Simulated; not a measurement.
# Energy of ZnS (space group No. 194) less that of zinc-blende ZnS, by level of theory

No measured value is used here. The ZnS of space group No. 194 is a hypothetical crystal of the NiAs type, with zinc in sixfold coordination.

Task: Put these levels in order of the energy of ZnS (space group No. 194) less that of zinc-blende ZnS that they give for ZnS, smallest first: PBE, PBE-D3(BJ), PBEsol.

Result: PBE-D3(BJ) (276 meV/atom), PBEsol (294 meV/atom), PBE (340 meV/atom)

Each level is taken at its own relaxed cell. The program's density-functional and Hartree–Fock values are scalar-relativistic unless marked +SOC, with PAW data made under PBE.
